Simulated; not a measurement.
Effect of 4 layers on BN

Take BN in the zinc blende structure (space group F-43m, No. 216; a = 3.606 Å) as the base. Axes: x, y, z lie along the cube axes.

Now apply this change: a free-standing slab of 4 layers (8 atoms, 2 a layer) is cut normal to [110], with 15 Å of vacuum and the in-plane cell held at bulk.

Level of theory: PBEsol (PAW, scalar-relativistic without spin-orbit coupling). k-mesh 13×9×1 (Γ-centred); smearing 0.05 eV (Fermi–Dirac), for the changed cell.

* **Layer's space group (with vacuum)**: Pmn2_1 (No. 31)
* **Shortest interatomic distance**: 1.455 Å (base 1.561 Å)
* **Band gap**: 2.45 eV (base 4.30 eV)
* **Gap character**: indirect, Γ → k = (0.462, 0, 0) in the run's primitive reciprocal basis
* **Valence-band top at Γ (three highest levels, from the VBM)**: 0.00, -1.13, -1.44 eV (base 0.00, 0.00, 0.00 eV)
* **Excess energy per area of both faces (slab less bulk energy over the cell's area: twice a surface energy)**: 6.11 J/m²
* **Thickness between the outermost nuclei**: 3.81 Å
* **Change of the spacing d12 from its bulk value of 1.275 Å**: -14.8 %
* **Change of the spacing d23 from its bulk value of 1.275 Å**: +10.7 %

Final structure:

```
CELL_PARAMETERS angstrom
      2.54960     0.00000     0.00000
      0.00000     3.60568     0.00000
      0.00000     0.00000    18.82440
ATOMIC_POSITIONS crystal
  N  0.75000 0.47580 0.39893
  B  0.25000 0.29128 0.41071
  N  0.25000 0.98548 0.46377
  B  0.75000 0.74744 0.46123
  N  0.75000 0.48548 0.53623
  B  0.25000 0.24744 0.53877
  N  0.25000 0.97580 0.60107
  B  0.75000 0.79128 0.58929
```

Cost of the whole job for the changed cell (relaxation, final SCF and bands): around 2.6 core-minutes (rough).

Slab and bulk use different k-meshes, which limits the precision of the excess energy. No phonon test of stability was made. k-point labels follow each cell's own Brillouin zone.
